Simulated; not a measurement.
## (Al,Si)(N,C): AlCNSi

A 32-atom cell of (Al,Si)(N,C) started in the wurtzite structure, site fractions Al 0.500, Si 0.500, N 0.500, C 0.500, short-range order 0.00 among the nearest mixed sites of the first mixed sublattice (0 is random, a negative value favours unlike neighbours), space group P1 at the end.

The mixing enthalpy is taken against the end members in the wurtzite type (which need not be the stable form of CSi), relaxed in the same cell and mesh.

Methods: PBE (plane waves to 420 eV, PAW); HSE06 (plane waves to 420 eV, PAW). Geometries and values that name no level are of the first. Spin–orbit coupling is left out; PBE gaps are too small against experiment. Its k-point mesh 4×4×2, Fermi–Dirac width 0.01 eV. HSE06 ran on meshes of its own (3×3×2); its edges and gaps are taken over the mesh and over extra points off it, mostly where PBE has its edges.

```
Quantity                                                                                           Value
----------------------------------------------------------  --------------------------------------------
volume per atom                                                                                 10.64 Å³
C–Si bonds (within 1.22 times the sum of covalent radii)    1.850 Å on average, from 1.804 to 1.911 (19)
Al–N bonds (within 1.22 times the sum of covalent radii)    1.932 Å on average, from 1.880 to 2.004 (19)
N–Si bonds (within 1.22 times the sum of covalent radii)    1.897 Å on average, from 1.797 to 1.988 (13)
Al–C bonds (within 1.22 times the sum of covalent radii)    1.959 Å on average, from 1.918 to 1.987 (13)
mixing enthalpy per site of the first mixed sublattice                                           308 meV
departure of the mean lattice parameter from Vegard's line                                        +0.2 %
PBE gap over the mesh and listed points off it                                                   2.14 eV
HSE06 gap (3×3×2 mesh)                                                                           3.16 eV
```

```
CELL_PARAMETERS angstrom
      6.23728     0.00219    -0.00560
     -3.11674     5.39532     0.00354
     -0.00909     0.00138    10.11456
ATOMIC_POSITIONS crystal
  Si 0.17402 0.33502 0.99923
  Si 0.17566 0.33944 0.49892
  Al 0.16805 0.83682 0.99580
  Al 0.16660 0.83202 0.50422
  Al 0.66542 0.33455 0.99837
  Si 0.66342 0.33783 0.49694
  Al 0.66570 0.83118 0.99661
  Si 0.65937 0.82150 0.50545
  Si 0.33122 0.16745 0.24613
  Si 0.31983 0.15915 0.75151
  Al 0.33696 0.66817 0.24842
  Al 0.33001 0.66254 0.75218
  Al 0.82993 0.16158 0.24871
  Si 0.84190 0.16527 0.74841
  Al 0.83101 0.66918 0.25060
  Si 0.84315 0.67826 0.75189
  C  0.16727 0.32433 0.18080
  C  0.16041 0.32131 0.68410
  N  0.17305 0.84709 0.18738
  C  0.16263 0.83700 0.70028
  N  0.65472 0.32392 0.18796
  N  0.66908 0.33173 0.68970
  N  0.66884 0.83595 0.18241
  C  0.67669 0.83920 0.69409
  C  0.33918 0.17543 0.43339
  C  0.33170 0.17879 0.93197
  C  0.34008 0.66371 0.44327
  N  0.32440 0.65210 0.94512
  N  0.82818 0.16610 0.44678
  N  0.84791 0.17894 0.93039
  C  0.82222 0.66083 0.44490
  N  0.83137 0.66358 0.93208
```
